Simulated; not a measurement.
Some atoms of an NVE trajectory of Pd (fcc), cell Pd32, with the crystal as the starting point, held near 2 GPa [in the run: it stayed crystalline; mean temperature 296 K (target 300 K); density 11.48 g/cm³, volume +5 % from the start crystal's]; time step 4.0 fs, velocity Verlet. Level of theory: PBE (plane waves, PAW). On the run's last frame a denser k-mesh moved the forces by 0.022 eV/Å rms, the static pressure by -0.27 GPa and the free energy by -20 meV/atom, which is about how far such values are converged.

| atom | mass (u) | x y z (Å) | v (Å/fs) | F (eV/Å) |
|---|---|---|---|---|
| Pd2 | 106.420 | -0.04594 2.24656 1.84364 | 0.000785 0.002668 -0.001428 | 0.1450 -0.3906 -0.2854 |
| Pd10 | 106.420 | 0.02234 6.18204 1.88976 | -0.000579 -0.001373 -0.000030 | -0.9948 0.1911 -1.0083 |
| Pd14 | 106.420 | -0.10827 6.34725 5.70141 | -0.000334 0.000898 0.000263 | 0.3867 -0.5552 0.2148 |
| Pd19 | 106.420 | 5.84041 0.27250 1.79591 | -0.002607 0.001171 -0.000381 | -0.2974 -0.3431 0.0681 |
| Pd22 | 106.420 | 3.95415 2.20902 5.75519 | -0.000619 -0.001418 -0.001097 | -0.7437 0.6257 -0.0934 |
| Pd23 | 106.420 | 5.78257 0.34126 5.67035 | -0.000209 0.000083 0.002994 | 0.4180 -0.4155 0.5113 |
| Pd24 | 106.420 | 5.90035 2.31907 3.78652 | 0.001635 -0.000309 0.001860 | -0.3524 -0.2758 -0.1969 |
| Pd26 | 106.420 | 3.89965 6.19287 1.82183 | 0.002539 0.001297 -0.000226 | 0.4243 -0.3409 -0.7018 |

Task: Give their positions one step later.

Result: x' = x + vΔt + FΔt²/(2m), with 1 eV/(Å·u) = 0.0096485 Å/fs².
```json
[
 {"atom": "Pd2", "x' y' z' (Å)": "-0.04269 2.25695 1.83772"},
 {"atom": "Pd10", "x' y' z' (Å)": "0.01930 6.17669 1.88891"},
 {"atom": "Pd14", "x' y' z' (Å)": "-0.10932 6.35045 5.70261"},
 {"atom": "Pd19", "x' y' z' (Å)": "5.82976 0.27693 1.79443"},
 {"atom": "Pd22", "x' y' z' (Å)": "3.95114 2.20380 5.75073"},
 {"atom": "Pd23", "x' y' z' (Å)": "5.78204 0.34130 5.68270"},
 {"atom": "Pd24", "x' y' z' (Å)": "5.90664 2.31763 3.79381"},
 {"atom": "Pd26", "x' y' z' (Å)": "3.91011 6.19781 1.82041"}
]
```
